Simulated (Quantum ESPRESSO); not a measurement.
Worked example: self-consistent single point of NaHg₂ (P1, 3 atoms in the cell) in Quantum ESPRESSO.

Computed with LDA (PZ), PseudoDojo fully relativistic norm-conserving (PBE) pseudopotentials (plane waves; Quantum ESPRESSO).

```yaml
crystal:
  lattice:
    - [5.02900, 0.00000, 0.00000]
    - [-2.51450, 4.35524, 0.00000]
    - [0.00000, 0.00000, 3.23040]
  atoms:
    - { symbol: Hg, position: [0.32818, 0.66296, 0.49815] }
    - { symbol: Hg, position: [0.66538, 0.33166, 0.50520] }
    - { symbol: Na, position: [0.00643, 0.00539, 0.99665] }
```

Reference input (self-consistent single point, DFT, LDA (PZ), plane waves, GBRV 1.5 ultrasoft (LDA) pseudopotentials): ecutwfc = 40 Ry; ecutrho = 200 Ry; occupations = smearing; smearing = marzari-vanderbilt; degauss = 0.0036749 Ry; potentials = {Hg: hg_lda_v1.uspp.F.UPF, Na: na_lda_v1.5.uspp.F.UPF}; K_POINTS = automatic 6 6 8 0 0 0; conv_thr = 1e-11 Ry. This run's input differs from it in these lines:

```diff
@@ -12,4 +12,3 @@
   ntyp = 2,
-  ecutwfc = 40,
-  ecutrho = 200,
+  ecutwfc = 90,
   occupations = 'smearing',
@@ -17,2 +16,3 @@
   degauss = 0.0036749,
+  input_dft = 'pz',
 /
@@ -22,4 +22,4 @@
 ATOMIC_SPECIES
-Hg   200.5920  hg_lda_v1.uspp.F.UPF
-Na    22.9898  na_lda_v1.5.uspp.F.UPF
+Hg   200.5920  Hg.upf
+Na    22.9898  Na.upf
 ATOMIC_POSITIONS angstrom
```

Output (repeated stretches shortened):

```
     G-vector sticks info
     --------------------
     sticks:   dense  smooth     PW     G-vecs:    dense   smooth      PW
     Sum        2233    2233    649                55057    55057    8467

     bravais-lattice index     =            0
     lattice parameter (alat)  =       9.5034  a.u.
     unit-cell volume          =     477.4708 (a.u.)^3
   [... lines left out ...]
     kinetic-energy cutoff     =      90.0000  Ry
     charge density cutoff     =     360.0000  Ry
     scf convergence threshold =      1.0E-11
     mixing beta               =       0.7000
     number of iterations used =            8  plain     mixing
     Exchange-correlation= PZ
                           (   1   1   0   0   0   0   0)

     crystal axes: (cart. coord. in units of alat)
               a(1) = (   1.000000   0.000000   0.000000 )
               a(2) = (  -0.500000   0.866025   0.000000 )
               a(3) = (   0.000000   0.000000   0.642354 )

     reciprocal axes: (cart. coord. in units 2 pi/alat)
               b(1) = (  1.000000  0.577350 -0.000000 )
               b(2) = (  0.000000  1.154700  0.000000 )
               b(3) = (  0.000000 -0.000000  1.556773 )

     ./Hg.upf
     Pseudo is Norm-conserving + core correction, Zval = 20.0
     Using radial grid of 1246 points,  7 beta functions with:

     ./Na.upf
     Pseudo is Norm-conserving, Zval =  9.0
     Using radial grid of 1992 points,  4 beta functions with:

     atomic species   valence    mass     pseudopotential
     Hg               20.00   200.59200     Hg( 1.00)
     Na                9.00    22.98980     Na( 1.00)

     No symmetry found

   Cartesian axes

     site n.     atom                  positions (alat units)
         1        Hg     tau(   1) = (  -0.0032960   0.5741385   0.3199856  )
         2        Hg     tau(   2) = (   0.4995535   0.2872234   0.3245193  )
         3        Na     tau(   3) = (   0.0037425   0.0046635  -0.0021506  )

     number of k points=   148  Marzari-Vanderbilt smearing, width (Ry)=  0.0037

     Number of k-points >= 100: set verbosity='high' to print them.

     Dense  grid:    55057 G-vectors     FFT dimensions: (  60,  60,  40)

     Initial potential from superposition of free atoms

     starting charge      48.9936, renormalised to      49.0000

 %%%%%%%%%%%%%%%%%%%%%%%%%%%%%%%%%%%%%%%%%%%%%%%%%%%%%%%%%%%%%%%%%%%%%%%%%%%%%%
     Error in routine cdiaghg (29):
     eigenvectors failed to converge
 %%%%%%%%%%%%%%%%%%%%%%%%%%%%%%%%%%%%%%%%%%%%%%%%%%%%%%%%%%%%%%%%%%%%%%%%%%%%%%

     stopping ...
```

The program stopped before any SCF iteration. The fully relativistic pseudopotentials were used here without spin–orbit coupling: the input sets neither `noncolin` nor `lspinorb`. 

The starting cell comes from a database of published, mostly measured structures (it also holds non-ambient and calculated ones), without a prior relaxation at this level. Its atoms were displaced at random from the sites of space group no. 191.
